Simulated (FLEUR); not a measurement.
## One base run on Mo (Im-3m, 1 atom in the cell) and variants with one to three settings moved

```
Mo
1.0
   -1.56797     1.56797     1.56797
    1.56797    -1.56797     1.56797
    1.56797     1.56797    -1.56797
Mo
1
Direct
  0.00000   0.00000   0.00000
```

Base run A: PBE, all-electron FLAPW (FLEUR), scalar-relativistic valence, self-consistent single point.

Its settings: Kmax = 4.2 1/bohr; GmaxXC = 14.7 1/bohr; xcFunctional = pbe; jspins = 1; l_soc = F; mode = hist; fermiSmearingEnergy = 0.00367493 Htr; mesh (inpgen div1-3) = 19 19 19; inpgen gamma flag = false; Gmax = 14.7 1/bohr; numbands = 0; maxIterBroyd = 99; imix = Anderson; alpha = 0.05; precondParam = 0; minDistance = 1e-05 me/bohr^3; ctail = T; kcrel = 0; coretail_lmax = 0; theta = 0.

The starting cell comes from a database of computed structures (which also holds hypothetical and non-ambient phases and stackings), without a prior relaxation at this level. Its lattice was rescaled by a random factor within 2.5 % of one. Spin polarisation is off. Values depend on the basis (sphere radii, cutoffs, local orbitals), which need not be converged.

ΔF is the free energy per atom less that of run A. A dash stands where there is no value to compare (another energy zero or no entropy term, no result, no spin, no clean gap, or a mesh too coarse for one). Total energies depend on the potentials, the functional and any Hubbard or dispersion term, so they are compared only between runs that share all of them.

Run A gave: k-points 220; basis size 140.

Runs:
- B: Kmax: 4.2 1/bohr → 2.97 1/bohr; Gmax: 14.7 1/bohr → 10.4 1/bohr; GmaxXC: 14.7 1/bohr → 10.4 1/bohr
- C: kpt_div: 19 19 19 → 12 12 12; kpt_gamma: false → true
- D: lattice scaled by 1.03
- E: Gmax: 14.7 1/bohr → 10.5 1/bohr; GmaxXC: 14.7 1/bohr → 10.5 1/bohr
- F: Kmax: 4.2 1/bohr → 3.2 1/bohr; Gmax: 14.7 1/bohr → 11.2 1/bohr; GmaxXC: 14.7 1/bohr → 11.2 1/bohr
- G: xcFunctional: pbe → pz [LDA (Perdew-Zunger), scalar-relativistic valence]
- H: lnonsphr: {Mo: 8} → {Mo: 10}

Q: What does run F change against A?

A: The free energy rises by 176 meV/atom.

Q: What does run D change against A?

A: The free energy rises by 39.1 meV/atom.

| run | ΔF (meV/atom) | k-points | basis size |
|---|---|---|---|
| A | 0.00 | 220 | 140 |
| B | 440.2 | 220 | 51 |
| C | -10.1 | 72 | 140 |
| D | 39.1 | 220 | 148 |
| E | 0.11 | 220 | 140 |
| F | 175.8 | 220 | 68 |
| G | – | 220 | 140 |
| H | -0.17 | 220 | 140 |
